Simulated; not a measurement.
Terminations of the (111) surface of fcc Cu, measured from the surface 'clean 1x1'. Atoms come from or go to: Co: hcp Co, ferromagnetic, Cu: fcc Cu, Ga: alpha gallium, N: ½ N2(g), Pt: fcc Pt, Ru: hcp Ru, Te: trigonal Te, Ti: hcp Ti, Zn: hcp Zn. ΔE is the energy of forming the row's surface from that one (negative: more stable at these reservoirs); the vacuum level's shift is aligned on the shared bottom. No zero-point or thermal terms. These are constructed structures in small cells; real faces may alloy, dewet or reconstruct in larger ones, and not all known structures of the face are among them. Slabs of about 11 Å, Fermi-Dirac smearing of 0.1 eV. Bottom of the slabs: a bare face, its two planes held. Relaxed from the named starts with such symmetry as they have, on meshes of like density; energies extrapolated to zero smearing; spin only where a row says so; no spin-orbit coupling, no U. Brackets mark spin-polarised runs, whose order is one that fits the cell. A dash marks a value that is undefined for that row (no clear gap, or no work function of a gapped slab) or was not read reliably on its mesh.

All values below come from PBE (plane waves to 420 eV, PAW).

```json
[
 {"surface": "(√3x√3)R30° surface alloy, Ti on one Cu site of the top plane", "atoms added per 1x1": "-0.333 Cu, +0.333 Ti", "ΔE per 1x1 (eV)": "…", "shift of the vacuum level (eV)": "-0.38", "work function (eV)": "4.40"},
 {"surface": "a layer of Ru in place of the third plane", "atoms added per 1x1": "-1 Cu, +1 Ru", "ΔE per 1x1 (eV)": "0.65", "shift of the vacuum level (eV)": "0.02", "work function (eV)": "4.77"},
 {"surface": "a layer of Ti in place of the third plane", "atoms added per 1x1": "-1 Cu, +1 Ti", "ΔE per 1x1 (eV)": "…", "shift of the vacuum level (eV)": "-0.12", "work function (eV)": "4.67"},
 {"surface": "a pseudomorphic layer of Zn in the other hollow", "atoms added per 1x1": "+1 Zn", "ΔE per 1x1 (eV)": "-0.33", "shift of the vacuum level (eV)": "-0.36", "work function (eV)": "4.43"},
 {"surface": "(√3x√3)R30° layer of Te, one a cell, on the site that continues the host's stacking", "atoms added per 1x1": "+0.333 Te", "ΔE per 1x1 (eV)": "-0.34", "shift of the vacuum level (eV)": "0.04", "work function (eV)": "4.82"},
 {"surface": "(√3x√3)R30°, one Cu site of the top plane empty", "atoms added per 1x1": "-0.333 Cu", "ΔE per 1x1 (eV)": "0.25", "shift of the vacuum level (eV)": "-0.54", "work function (eV)": "4.25"},
 {"surface": "a layer of Pt in place of the third plane", "atoms added per 1x1": "-1 Cu, +1 Pt", "ΔE per 1x1 (eV)": "-0.02", "shift of the vacuum level (eV)": "0.05", "work function (eV)": "4.85"},
 {"surface": "(√3x√3)R30°, one Cu adatom", "atoms added per 1x1": "+0.333 Cu", "ΔE per 1x1 (eV)": "0.27", "shift of the vacuum level (eV)": "-1.06", "work function (eV)": "3.72"},
 {"surface": "a pseudomorphic layer of Ga in the host's stacking", "atoms added per 1x1": "+1 Ga", "ΔE per 1x1 (eV)": "-0.17", "shift of the vacuum level (eV)": "-0.86", "work function (eV)": "3.94"},
 {"surface": "a pseudomorphic layer of Co in the host's stacking [spin, 1.7 μB a cell]", "atoms added per 1x1": "+1 Co", "ΔE per 1x1 (eV)": "0.54", "shift of the vacuum level (eV)": "0.38", "work function (eV)": "5.17"},
 {"surface": "(√3x√3)R30° layer of N, one a cell, on the site that continues the host's stacking", "atoms added per 1x1": "+0.333 N", "ΔE per 1x1 (eV)": "0.47", "shift of the vacuum level (eV)": "1.13", "work function (eV)": "5.93"},
 {"surface": "one added row of Cu in 3", "atoms added per 1x1": "+0.333 Cu", "ΔE per 1x1 (eV)": "0.16", "shift of the vacuum level (eV)": "-0.54", "work function (eV)": "4.25"}
]
```

Question: What belongs in the gaps?

Answer: 
- (√3x√3)R30° surface alloy, Ti on one Cu site of the top plane, ΔE per 1x1 (eV): -0.01
- a layer of Ti in place of the third plane, ΔE per 1x1 (eV): 0.19
